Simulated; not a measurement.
**BN under a change: biaxial strain −3.00 %, plane normal [001], relaxed out of plane**

The reference is BN in the zinc blende structure (space group F-43m, No. 216; a = 3.606 Å). Axes: x, y, z lie along the cube axes.

The change: compressive biaxial strain of 3.00 % in the plane normal to [001], as in epitaxy on a mismatched substrate; the out-of-plane cell vector and the atoms relax.

Calculations: PBEsol (PAW, no SOC). Γ-centred 16×16×16 mesh, Fermi–Dirac width 0.05 eV.

```csv
quantity,base,changed,shift
volume per atom,5.86 Å³,5.59 Å³,-0.27 Å³
space group,F-43m (No. 216),I-4m2 (No. 119),–
shortest interatomic distance,1.561 Å,1.537 Å,-0.024 Å
energy relative to the base (free energy F),0 meV/atom,+31 meV/atom,+31 meV/atom
"pressure (mean of the normal stresses, compression positive)",0.00 GPa,19.90 GPa,+19.90 GPa
band gap,4.30 eV,3.93 eV,-0.37 eV
gap character,–,"indirect, Γ → X",–
smallest direct gap,8.81 eV,8.78 eV,-0.03 eV
electron mass,"0.89 mₑ along k, 0.29 mₑ across (at X)","0.84 mₑ along k, 0.29 mₑ across (at X)",–
"valence-band top at Γ (three highest levels, from the VBM)","0.00, 0.00, 0.00 eV","0.00, 0.00, -0.49 eV",–
"valley order (the lowest conduction-band minima on the path, energy above the VBM, named in the base's zone)",X along ⟨100⟩ 4.30 eV,X along [010] 3.93 eV; X along [001] 4.74 eV,–
out-of-plane strain,–,+1.36 %,–
ratio −ε⊥/ε∥,–,0.45,–
```

Effective masses come from finite differences of ±0.01 Å⁻¹. Along k means along the line from Γ to the band edge. No phonon test of stability was made. k-point labels follow each cell's own Brillouin zone.
